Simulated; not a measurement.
Structures of equal composition on the (111)A surface of 3C silicon carbide (Si plane on top): (√3x√3)R30° Al adatom at H3; (√3x√3)R30° Al adatom at T4. The slabs share one bottom face, and each structure is named by its start. These are constructed structures in small cells; real faces may alloy, dewet or reconstruct in larger ones, and not all known structures of the face are among them. Slabs of about 10 Å with all that they carry, Fermi-Dirac smearing of 0.025 eV. Bottom of the slabs: H caps. Relaxed from the named starts with such symmetry as they have, on meshes of like density; energies extrapolated to zero smearing; no spin-orbit coupling, no U. Spin-polarised runs, if any, are marked in brackets, and their order is one that fits the cell; the others ran without spin. Where a second, spin-polarised start was run, the lower counts.

Host crystal: 3C silicon carbide, with a band gap (PBE, scalar-relativistic without spin-orbit coupling).

These are PBE (plane waves to 420 eV, PAW) values and carry that method's errors.

Q: Rank these by energy per 1x1 cell (lowest first), as PBE gives it.

A: (√3x√3)R30° Al adatom at T4 (0.000 eV, gap 1.87 eV on the mesh), (√3x√3)R30° Al adatom at H3 (0.234 eV, gap 1.23 eV on the mesh)
